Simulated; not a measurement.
Starting geometry of a relaxation of a model of amorphous carbon (C$_{100}$), as a machine-learned potential (CHGNet) and a short ab initio anneal left it, thermal displacements included (the thermostat lags, so the frame can be far hotter than the set 300 K). It is a model cell: composition and starting density were chosen by hand, and all elements were melted together.

```xyz
100
Lattice="9.5360 0.0000 0.0000 0.0000 9.5360 0.0000 0.0000 0.0000 9.5360" Properties=species:S:1:pos:R:3 pbc="T T T"
C      2.8448     4.1180     2.2654
C      1.7649     9.3664     1.7670
C      6.5747     0.5987     3.0186
C      7.8913     8.1362     5.1594
C      6.6312     7.3786     5.1244
C      4.0137     0.1488     8.1101
C      2.5299     0.6163     0.7821
C      7.2940     2.7347     0.5642
C      3.8548     0.8055     1.3152
C      8.5561     8.7889     2.2031
C      9.5076     3.8246     4.7046
C      2.4801     7.8864     8.9547
C      5.1062     1.2006     0.4852
C      5.2057     1.1616     5.7396
C      9.1966     7.5298     2.3140
C      2.5931     2.7578     2.3433
C      0.6727     4.7305     1.1626
C      9.0582     7.6883     5.8663
C      6.6760     4.8863     1.9025
C      7.0645     8.8607     2.3997
C      8.5148     5.5267     6.6137
C      2.4431     7.4292     0.6480
C      7.8994     2.2282     4.2380
C      1.0224     6.7563     3.9681
C      4.7502     6.9679     2.4865
C      7.5438     3.5349     7.5957
C      3.5907     1.4015     3.7793
C      2.5275     2.3481     3.6312
C      5.4405     4.3369     2.4118
C      6.3966     1.0741     7.9056
C      5.4595     5.4994     6.4049
C      4.2405     6.0889     1.3994
C      7.0683     6.3658     2.0474
C      7.3026     3.3438     3.8764
C      1.3934     0.5173     8.1993
C      1.3804     8.9189     7.1063
C      7.7428     0.2299     8.1261
C      0.3758     8.7825     6.1316
C      9.0560     0.5759     2.1298
C      3.2292     2.5416     5.9820
C      8.4198     4.4665     7.6987
C      0.9540     6.6422     7.3879
C      9.4662     0.3721     5.5708
C      1.9506     5.0700     1.5450
C      4.4856     6.0530     8.5832
C      4.9571     6.5448     0.0937
C      8.6050     1.3804     8.2227
C      1.8551     7.6775     7.6668
C      2.0127     2.6562     5.3620
C      3.1507     4.9543     6.4539
C      2.7523     6.0400     0.7645
C      5.3928     3.9900     6.3908
C      2.1605     6.4264     4.6937
C      9.2987     6.6438     6.6580
C      2.1424     5.2243     5.3110
C      4.3142     0.9719     2.6875
C      7.6242     4.0227     1.5080
C      5.0987     0.7588     8.6924
C      7.7964     5.3583     5.4354
C      6.0445     1.6959     6.7044
C      1.0446     7.2042     2.7368
C      0.5013     1.3204     8.5774
C      1.2512     4.0078     5.2525
C      4.3287     8.7292     6.9950
C      1.7275     1.8602     1.2779
C      6.0349     7.5572     2.0260
C      9.3745     2.3970     4.4778
C      2.6696     9.4500     8.9043
C      6.6319     6.0597     5.6529
C      1.1665     5.1513     7.7766
C      5.6043     1.8786     2.6377
C      0.6591     1.3934     5.0372
C      0.1516     4.3295     8.2095
C      5.8920     3.2624     3.5974
C      0.8997     0.8763     2.2250
C      4.1626     1.7257     5.1851
C      7.7061     8.4438     8.5499
C      8.2896     4.5337     4.4720
C      4.0883     7.4238     6.3060
C      2.1028     8.0100     1.9302
C      0.5110     3.6722     9.4985
C      8.8726     5.0115     1.6088
C      5.1180     9.1938     5.9198
C      5.8781     7.4980     0.4554
C      3.2658     7.1380     4.8285
C      7.6285     2.3775     8.6965
C      5.3635     8.0210     5.0801
C      6.1531     3.1165     6.8466
C      2.6437     4.9109     7.8795
C      3.9646     3.6892     6.3509
C      6.0997     2.0319     1.0100
C      3.3026     5.4141     8.9301
C      8.1429     0.0258     4.9482
C      4.2243     6.0910     6.8054
C      7.4088     0.8319     4.1311
C      0.9902     2.3683     0.1475
C      4.3921     7.4235     3.9789
C      8.4014     6.2438     2.0677
C      4.1896     4.6621     1.9686
C      7.0141     7.8138     9.3726
```

Level of theory: PBE-D3(BJ), scalar-relativistic without spin-orbit coupling (plane waves to 420 eV, PAW). Sampling: one k-point at (1/4, 1/4, 1/4); Fermi-Dirac width 0.05 eV; no spin polarisation. One k-point is coarse where levels lie close to the Fermi energy, as here: forces can move by some tenths of an eV/Å on a denser mesh. The cell may change its volume, not its shape.

Bonds are counted up to C-C 1.80 Å.

Question: What does the relaxation do?

Answer: The energy falls by 282 meV/atom in 30 steps, and the largest force component goes from 9.52 to 0.012 eV/Å. The run converged. The volume changes by +1.1 %, to 876.3 Å³ (the energy change holds a step of up to some meV/atom where a fresh plane-wave basis is taken at the new cell). Stress components of up to 5.1 GPa stay. Mean coordination at one set of cut-offs (metal atoms count anions alone where O, N, F or Cl are present): C 3.02 to 3.12. A later run seeded with moments kept them and lay lower, so this end isn't the lowest state found.

Question: Which 6 atoms move most, and how (Å, apart from the cell's own change and a common shift)?

Answer: 
| atom | dx | dy | dz |
|---|---|---|---|
| C95 | 0.63 | 0.04 | -0.71 |
| C65 | -0.57 | 0.18 | 0.42 |
| C16 | -0.62 | -0.01 | 0.20 |
| C39 | -0.01 | -0.38 | 0.39 |
| C23 | 0.35 | 0.02 | -0.42 |
| C72 | 0.33 | 0.28 | -0.28 |
